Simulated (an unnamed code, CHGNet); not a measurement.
For SrSnO3 (I4/mcm, No. 140, 10 atoms in the cell; start mp-12867; a measured phase of this formula has another space group), the machine-learned potential CHGNet 0.3.0 (trained on PBE and PBE+U data) gives:

```
Item                             Result
------------------------------  -------
equilibrium lattice constant a  5.740 Å
lattice parameter c             8.334 Å
```

Q: What does LDA (unnamed code, plane waves, PAW) give for the same quantities?

A: 
- lattice constant a: 5.601 Å (drops by 2.4 %)
- lattice parameter c: 8.168 Å (shrinks by 2.0 %)

Changes are worked out from the printed values.

Unless a cell is named, each level is at its own relaxed cell (CHGNet 0.3.0 13.73, LDA 12.81 Å³/atom).

Caveats: the relaxation could not lower the start's symmetry, so the cell can be a saddle point above a distorted one (CHGNet 0.3.0, LDA). The unnamed code's density-functional and Hartree–Fock values are scalar-relativistic unless marked +SOC, with PAW data made under PBE.

A start named mp-… is a Materials Project structure, which need not be a measured phase.
